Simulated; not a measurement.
Structures of equal composition on the (100) surface of rock-salt TiC: a layer of Ta, one atom over each C; a layer of Ta, one atom over each Ti. The slabs share one bottom face, and each structure is named by its start. These are constructed structures in small cells; real faces may alloy, dewet or reconstruct in larger ones, and not all known structures of the face are among them. Slabs of about 13 Å with all that they carry, Fermi-Dirac smearing of 0.1 eV. Bottom of the slabs: a bare face, its two planes held. Relaxed from the named starts with such symmetry as they have, on meshes of like density; energies extrapolated to zero smearing; no spin-orbit coupling, no U. Spin-polarised runs, if any, are marked in brackets, and their order is one that fits the cell; the others ran without spin.

Host crystal: rock-salt TiC, a metal or without a clear band gap (PBE).

Calculation: PBE (plane waves to 420 eV, PAW).

Task: Rank these by energy per 1x1 cell (lowest first), as PBE gives it.

Result: a layer of Ta, one atom over each C (0.000 eV), a layer of Ta, one atom over each Ti (2.587 eV)
